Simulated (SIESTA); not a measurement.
Band structure of HgS (P3_221, 6 atoms in the cell).

```
HgS
1.0
    4.43071     0.00000     0.00000
   -2.21536     3.83711     0.00000
    0.00000     0.00000     9.74559
Hg S
3 3
Direct
  0.24155   0.00000   0.66667
  0.00000   0.24155   0.33333
  0.75845   0.75845   0.00000
  0.54349   0.00000   0.16667
  0.00000   0.54349   0.83333
  0.45651   0.45651   0.50000
```

Computed with GGA PBE, numerical atomic orbitals TZP, PseudoDojo PBE standard norm-conserving potentials (rewritten from UPF to PSML) run with SIESTA.

Settings: XC.functional = GGA; XC.authors = PBE; potentials = PseudoDojo PBE standard; PAO.BasisSize = TZP; PAO.EnergyShift = 0.01 Ry; MeshCutoff = 350 Ry; kgrid.MonkhorstPack = 5 5 2; OccupationFunction = FD; ElectronicTemperature = 10 K; MaxSCFIterations = 150; SCF.Mixer.Method = Broyden; SCF.Mixer.Weight = 0.1; SCF.Mixer.History = 6; SCF.DM.Tolerance = 1.0E-04.

The starting cell comes from a database of computed structures (which also holds hypothetical and non-ambient phases and stackings), without a prior relaxation at this level. Spin-orbit coupling is off. Values carry the incompleteness of an atom-centred basis.

Problem. Predict the gap along the standard path and the places of the band edges.

Solution. The gap along the path is 2.02 eV, from a point between A and L to Γ; the smallest direct gap on it is 2.04 eV.

Levels in eV from the top of the valence band on the path, bands 36 to 40:
```
point     36     37     38     39    40
-----  -----  -----  -----  -----  ----
Γ      -1.24  -0.10  -0.02  -0.02  2.02
M      -1.59  -0.75  -0.53  -0.37  2.65
K      -2.10  -0.78  -0.56  -0.56  3.21
A      -1.14  -0.05  -0.02  -0.02  2.86
L      -1.48  -1.30  -0.42  -0.42  2.67
H      -1.77  -1.26  -1.26  -0.41  3.36
```

Higher empty bands are left out: an atom-centred basis made for the valence describes them poorly.
